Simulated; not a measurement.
Input:

```yaml
crystal:
  lattice:
    - [4.37561, 0.00000, 0.00000]
    - [0.00000, 4.37561, 0.00000]
    - [0.00000, 0.00000, 4.37561]
  atoms:
    - { symbol: N, position: [0.00000, 0.00000, 0.00000] }
    - { symbol: N, position: [0.50000, 0.00000, 0.50000] }
    - { symbol: N, position: [0.00000, 0.50000, 0.50000] }
    - { symbol: N, position: [0.50000, 0.50000, 0.00000] }
    - { symbol: Nb, position: [0.50000, 0.50000, 0.50000] }
    - { symbol: Ta, position: [0.00000, 0.50000, 0.00000] }
    - { symbol: Ta, position: [0.50000, 0.00000, 0.00000] }
    - { symbol: Ta, position: [0.00000, 0.00000, 0.50000] }
```

No spin polarisation.

A single point on NbN with a change (x(Ta) = 0.75, 8 atoms, Pm-3m), its geometry relaxed with PBEsol.

Level of theory: Kohn–Sham DFT with the r2SCAN functional, run with PAW and 500 eV plane waves, no SOC, earlier PAW set. k-mesh 11×11×11 (Γ-centred); smearing 0.05 eV (Fermi–Dirac).

Q: What band gap does the calculation give?

A: Zero.

Q: What is the computed pressure?

A: 5.8 GPa.

Single points use the geometry relaxed with PBEsol. Whether these cells are dynamically stable was not tested. All final runs are without spin polarisation. The cell was made from NbN by this change: x(Ta) = 0.75, 8 atoms, Pm-3m.
